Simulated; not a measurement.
Start from ZnF2 in the rutile structure (space group P4_2/mnm, No. 136).

```
CELL_PARAMETERS angstrom
      4.71731     0.00000     0.00000
      0.00000     4.71731     0.00000
      0.00000     0.00000     3.12851
ATOMIC_POSITIONS crystal
  Zn 0.00000 0.00000 0.00000
  Zn 0.50000 0.50000 0.50000
  F  0.30383 0.30383 0.00000
  F  0.80383 0.19617 0.50000
  F  0.19617 0.80383 0.50000
  F  0.69617 0.69617 0.00000
```

Cartesian axes are those of the cell as printed.

The values are results of PBEsol (PAW, spin-orbit coupling left out), not measurements.

One thing is altered: the cell is compressed by 3.00 % along z with no lateral relaxation; the atoms relax in the strained cell.

### Question
Predict the stress tensor and what it implies for the stiffness.

### Answer
Stress of the strained cell less that of the base (GPa, compression positive):
```
   3.03    0.00    0.00
   0.00    3.03    0.00
   0.00    0.00    6.34
```

Then −Δσ_ii/ε with ε = -0.0300 gives secant stiffness values (nonlinear terms included at this strain): C33 ≈ 211 GPa, C13 ≈ 101 GPa and C23 ≈ 101 GPa.

As a check, the harmonic strain energy −½ V₀ Δσ:ε is 6.9 meV/atom; the computed energy rise is 6.7 meV/atom.

Whether these cells are dynamically stable was not tested.
